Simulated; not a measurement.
Band-edge transport in semiconductors and insulators: AlSb (F-43m) under several functionals (unnamed code with spin-orbit coupling). The PBE cell:

```
CELL_PARAMETERS angstrom
      0.00000     3.11236     3.11236
      3.11236     0.00000     3.11236
      3.11236     3.11236     0.00000
ATOMIC_POSITIONS crystal
  Al 0.00000 0.00000 0.00000
  Sb 0.75000 0.75000 0.75000
```

```csv
Functional,cell relaxed with,volume (Å³/atom),band gap,electron conductivity mass,hole conductivity mass,"Seebeck coefficient, n-type 1e19 cm⁻³"
PBE,PBE,30.15,1.03 eV,0.24 mₑ,0.41 mₑ,-338 μV/K
r2SCAN,r2SCAN,29.47,[?],[?],[?],[?]
```

Q: Given the cheaper levels, estimate the r2SCAN row.

A: 
- r2SCAN, band gap: 1.30 eV
- r2SCAN, electron conductivity mass: 0.35 mₑ
- r2SCAN, hole conductivity mass: 0.39 mₑ
- r2SCAN, Seebeck coefficient, n-type 1e19 cm⁻³: -327 μV/K

For the band gap, PBE gives 1.03 eV and r2SCAN 1.30 eV: PBE lies 20 % below.

The PBE and r2SCAN rows stand on cells whose volumes differ by 2.3 %, so the difference holds the effect of the cell as well as that of the functional.

Masses are for dilute carriers at 300 K, harmonic means over directions unless an axis is named. Seebeck coefficients are for the stated density at 300 K, with one relaxation time for all states and whether or not that doping can be reached.
